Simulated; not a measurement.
The parent structure is PbTe in the zinc blende structure (space group F-43m, No. 216; a = 7.3355 Å; a hypothetical phase, not in the database extracts checked).

The other end (x = 1) is PbSe in the zinc blende structure (space group F-43m, No. 216; a hypothetical phase, not in the database extracts checked): 41.06 Å³/atom, gap 0.67 eV; this end may not be an ambient phase.

All numbers come from Kohn–Sham DFT with the PBE functional, run with PAW and 420 eV plane waves, scalar-relativistic without spin-orbit coupling.

The change: a fraction x = 0.667 of the Te sites is given to Se, ordered in a cell of 6 atoms (starting symmetry I-4m2) and fully relaxed.

Starting cell:

```yaml
crystal:
  lattice:
    - [0.00000, -3.52558, -3.52558]
    - [0.00000, -3.52558, 3.52558]
    - [-10.57674, 3.52558, 0.00000]
  atoms:
    - { symbol: Se, position: [0.25000, 0.75000, 0.50000] }
    - { symbol: Te, position: [0.58333, 0.08333, 0.16667] }
    - { symbol: Se, position: [0.91667, 0.41667, 0.83333] }
    - { symbol: Pb, position: [0.00000, 0.00000, 0.00000] }
    - { symbol: Pb, position: [0.33333, 0.33333, 0.66667] }
    - { symbol: Pb, position: [0.66667, 0.66667, 0.33333] }
```

How does this affect the gap character and mean first-shell distances?

The gap character (in this cell's own zone, which can be folded) is indirect, P → X; the mean first-shell distances comes out as Te–Pb 3.168 Å (end compound 3.176 Å), Se–Pb 2.991 Å (end compound 2.988 Å).

These are small ordered cells, not random alloys; other orderings at the same x differ. With Pb and Te present, leaving out spin-orbit coupling can change the band edges. No phonon test of stability was made. k-point labels follow each cell's own Brillouin zone.
